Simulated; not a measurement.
The parent structure is MoSi2 (space group I4/mmm, No. 139; a = 3.202 Å, c = 7.819 Å). Axes: x, y, z lie along a, b, c of the conventional cell.

Computed with r2SCAN, PAW, 500 eV (spin-orbit coupling left out).

Before the change:

The volume per atom is 13.36 Å³ and the pressure comes out as 0.0 GPa. The band gap comes out as zero.

Now apply this change: compressive biaxial strain of 0.19 % in the plane normal to [001], as in epitaxy on a mismatched substrate; the out-of-plane cell vector and the atoms relax.

Q: What does the calculation give for the volume per atom after the change?

A: The volume per atom falls by 0.04 Å³ to 13.32 Å³.

Q: What does the calculation give for the pressure after the change?

A: The pressure (mean of the normal stresses, compression positive) goes from zero to 0.6 GPa.

Q: What happens to the energy relative to the base?

A: The energy stays essentially unchanged.

Q: How does this affect the band gap?

A: The band gap is still zero.

The mesh was chosen for an insulator and is coarse for the gapless case. Without a gap, meshes like the base's 14×14×14 leave anisotropic stresses uncertain by several tenths of a GPa, and small strain energies with them. No phonon test of stability was made. All final runs are without spin polarisation.
